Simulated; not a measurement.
The structure below was relaxed with PBE-D3(BJ), no spin-orbit coupling.

Space group P3m1 (No. 156); a = b = 4.2183 Å, c = 7.6606 Å, α = β = 90.00°, γ = 120.00°

```csv
atom,site,symmetry,x,y,z
Se,1b,3m.,0.3333,0.6667,0.0095
In,1c,3m.,0.6667,0.3333,0.8538
Se,1c,3m.,0.6667,0.3333,0.5168
In,1a,3m.,0.0000,0.0000,0.3208
```

Task: Write out a cell with all atoms.

Result: 
```
InSe
1.0
    4.21832     0.00000     0.00000
   -2.10916     3.65317     0.00000
    0.00000     0.00000     7.66056
Se In
2 2
Direct
  0.33333   0.66667   0.00949
  0.66667   0.33333   0.51684
  0.66667   0.33333   0.85377
  0.00000   0.00000   0.32078
```
This is the conventional cell.

Whether these cells are dynamically stable was not tested. The cell was made from InSe in the beta-GaS type structure (space group P6_3/mmc, No. 194; layered, stacked along the Cartesian z axis) by this change: each four-atom Se–In–In–Se layer is cut in half, and the two-atom In–Se sheets are stacked (two sheets a cell, second shifted by a/√3 one way, start P3m1; a/√3 is a third of the long diagonal of a hexagonal layer's cell, and shifts in brackets are in units of the in-plane vectors) and relaxed. The result is a hypothetical structure without the In–In bonds of layered InSe, not another stacking of its layers.
